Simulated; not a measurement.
System: F vacancy in RbAlF4 (P4/mbm) (charge state +1). The step: a nearby F atom hops onto the vacant site (strongly reconstructed ends); the atom moves 2.67 Å along (0.50, -0.07, -0.03) of the unit cell; at the start one F stands and one F stands off the lattice site; at the end one F stands and one F stands off the lattice site; the moving atom starts with neighbours Al at 1.84, Al at 1.89 Å and ends with Al at 1.84, Al at 1.89 Å. DFT values are from the program (plane-wave PAW, 420 eV unless said) in a cell of 96 host sites, spin-restricted, static, with no finite-size correction. The charge state is imposed; whether it is stable for some Fermi level was not computed. Forms of the defect that were not tried may lie lower. The start lies 0.081 eV above the lowest site run (PBE). For the PBE band: the check of the saddle point's order was inconclusive.

| Level | Forward barrier (eV) | Cost of the band or of the saddle's single point |
|---|---|---|
| PBE, the Γ point alone, band relaxed | 0.50 | very roughly 27 core-minutes |
| PBE, a 2×2×2 k-point mesh shifted by half a step, same geometries | 0.50 | around 2.8 core-minutes (rough) |
| r2SCAN at 500 eV, the Γ point alone, same geometries | 0.52 | around 70 core-seconds (rough) |
| HSE06, Γ point alone, same geometries | 0.48 | very roughly 6 core-minutes |

The program is an electronic-structure code.
